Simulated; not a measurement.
A geometry from early in the relaxation of the (321) surface of germanium in its 1x1 cell, relaxed from an ideal cut (the real face may reconstruct), outermost plane spacing 0.77 Å in the ideal cut.

```
CELL_PARAMETERS angstrom
      7.05453     0.00000     0.00000
     -2.35151     8.79855     0.00000
      0.00000     0.00000    27.00000
ATOMIC_POSITIONS crystal
  Ge 0.45113 0.79131 0.29649
  Ge 0.18322 0.55029 0.30588
  Ge 0.84660 0.57387 0.32785
  Ge 0.60551 0.32056 0.32873
  Ge 0.28186 0.35198 0.35684
  Ge 0.03321 0.10096 0.35628
  Ge 0.71369 0.13970 0.38466
  Ge 0.46074 0.88672 0.38443
  Ge 0.14241 0.92752 0.41388
  Ge 0.89252 0.67785 0.41406
  Ge 0.57095 0.71448 0.44293
  Ge 0.32003 0.46439 0.44279
  Ge 0.99872 0.49924 0.47133
  Ge 0.74920 0.24950 0.47122
  Ge 0.42843 0.28527 0.49984
  Ge 0.17871 0.03616 0.50016
  Ge 0.85794 0.07193 0.52878
  Ge 0.60843 0.82218 0.52867
  Ge 0.28711 0.85704 0.55721
  Ge 0.03620 0.60695 0.55707
  Ge 0.71463 0.64358 0.58594
  Ge 0.46474 0.39391 0.58612
  Ge 0.14640 0.43471 0.61557
  Ge 0.89345 0.18173 0.61534
  Ge 0.57393 0.22046 0.64372
  Ge 0.32529 0.96945 0.64316
  Ge 0.00163 0.00087 0.67127
  Ge 0.76054 0.74756 0.67215
  Ge 0.42392 0.77114 0.69412
  Ge 0.15602 0.53012 0.70351
```

Slab: 30 atoms, 10.8 Å thick at the start; k 4x3x1, smearing 0.025 eV, dipole-corrected; one frame; held to the start's symmetry, so lower structures may exist; no spin (no spin-polarised run to compare, though such a face may carry moments), no spin-orbit, no U.

**Question.** Which of the free atoms feel forces over three tenths of the largest in PBE, and what are they?

**Answer.** 

```tsv
atom	Fx (eV/Å)	Fy	Fz
Ge2	0.02	0.49	0.79
Ge29	-0.02	-0.49	-0.79
Ge3	-0.42	0.15	-0.38
Ge28	0.42	-0.15	0.38
Ge1	0.40	-0.13	-0.30
Ge30	-0.40	0.13	0.30
Ge5	0.02	-0.23	-0.22
Ge26	-0.02	0.23	0.22
```
